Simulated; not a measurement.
System: FeGe (P6/mmm, No. 191; structure not from a measured cell). Method: LDA (PAW).

Numerical settings: plane-wave cutoff 500 eV, 12×12×10 k mesh (along the axes of the cell as run), Fermi–Dirac smearing 0.05 eV, spin-polarised start, scalar-relativistic PAW data made under PBE.

Cell (relaxed at this level):

FeGe is taken in the hexagonal space group P6/mmm (No. 191), Pearson symbol hP6. Cell: a = 4.864 Å, b = 4.864 Å, c = 3.907 Å, α = 90.00°, β = 90.00°, γ = 120.00°. Fe on 3f sees 6 Ge at 2.406–2.432 Å and 4 Fe at 2.432 Å. Ge1 on 1a has 6 Fe at 2.432 Å. Ge2 on 2d has 6 Fe at 2.406 Å. (Neighbours: up to the widest gap in distance over summed covalent radii, below 1.35, at either atom; cation-cation and far metal-metal contacts left out.)

**Question.** Give the computed magnetic moment (largest site, within a sphere).

**Answer.** 
- magnetic moment (largest site, within a sphere) = 1.17 μB

The run finds no gap.

Note: the run is ferromagnetic (all Fe moments parallel), an order that was assumed, not searched for; real hexagonal FeGe is an antiferromagnet, with ferromagnetic Fe layers stacked antiparallel along c; the relaxation could not lower the start's symmetry, so the cell can be a saddle point above a distorted one.

Moments are spin moments.

Computed values are for the static lattice.

The result took roughly 8 core-minutes.
